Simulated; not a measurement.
A structure of (Bi,Sb)2O2Se alloy cell BiO2SbSe (Bi2O2Se type start) off equilibrium:

```xyz
20
Lattice="2.0064 -2.0064 -6.4100 0.0192 -7.7644 -0.0874 -7.7644 0.0192 0.0874" Properties=species:S:1:pos:R:3 pbc="T T T"
Bi    -1.8430    -5.9022    -1.7692
Bi    -5.7158    -6.0001    -1.6284
Bi    -1.7451    -2.0294    -1.6284
Sb    -5.7460    -1.9992    -2.0373
Bi    -0.1710    -7.5742    -4.6950
Sb    -3.8574    -7.7538    -4.2701
Sb     0.0086    -3.8878    -4.2700
Sb    -3.8241    -3.9211    -4.3016
Se    -3.7766    -3.9686    -0.0756
Se    -0.1178    -3.9819    -0.2009
Se    -3.7826     0.1371    -0.1136
Se    -0.0453     0.0453    -0.3283
O      0.0603    -5.7406    -3.3182
O     -3.9159    -5.8018    -3.3146
O      0.1028    -2.0987    -3.1092
O     -3.9448    -1.9975    -3.2387
O     -1.9434    -3.8293    -3.3146
O     -5.7477    -3.8004    -3.2387
O     -2.0046    -7.8055    -3.3182
O     -5.6465    -7.8480    -3.1092
```

All values below come from PBE (plane waves to 420 eV, PAW). Spin–orbit coupling is left out. Its k-point mesh 4×3×3, Fermi–Dirac width 0.01 eV.

What forces act on the atoms (eV/Å, in the order given), and what is the pressure?


```json
[
 {"atom": "Bi1", "Fx": "0.014", "Fy": "-0.014", "Fz": "-0.056"},
 {"atom": "Bi2", "Fx": "0.005", "Fy": "0.049", "Fz": "0.016"},
 {"atom": "Bi3", "Fx": "-0.049", "Fy": "-0.005", "Fz": "0.016"},
 {"atom": "Sb4", "Fx": "-0.028", "Fy": "0.028", "Fz": "-0.090"},
 {"atom": "Bi5", "Fx": "-0.011", "Fy": "0.011", "Fz": "-0.035"},
 {"atom": "Sb6", "Fx": "-0.084", "Fy": "0.013", "Fz": "-0.012"},
 {"atom": "Sb7", "Fx": "-0.013", "Fy": "0.084", "Fz": "-0.012"},
 {"atom": "Sb8", "Fx": "-0.101", "Fy": "0.101", "Fz": "-0.049"},
 {"atom": "Se9", "Fx": "-0.063", "Fy": "0.063", "Fz": "0.025"},
 {"atom": "Se10", "Fx": "0.027", "Fy": "-0.067", "Fz": "0.073"},
 {"atom": "Se11", "Fx": "0.067", "Fy": "-0.027", "Fz": "0.073"},
 {"atom": "Se12", "Fx": "0.052", "Fy": "-0.052", "Fz": "-0.004"},
 {"atom": "O13", "Fx": "-0.078", "Fy": "-0.046", "Fz": "0.002"},
 {"atom": "O14", "Fx": "0.019", "Fy": "-0.069", "Fz": "0.011"},
 {"atom": "O15", "Fx": "0.037", "Fy": "-0.041", "Fz": "0.023"},
 {"atom": "O16", "Fx": "0.009", "Fy": "-0.042", "Fz": "-0.008"},
 {"atom": "O17", "Fx": "0.069", "Fy": "-0.019", "Fz": "0.011"},
 {"atom": "O18", "Fx": "0.042", "Fy": "-0.009", "Fz": "-0.008"},
 {"atom": "O19", "Fx": "0.046", "Fy": "0.078", "Fz": "0.002"},
 {"atom": "O20", "Fx": "0.041", "Fy": "-0.037", "Fz": "0.023"}
]
```

Pressure: 0.24 GPa.
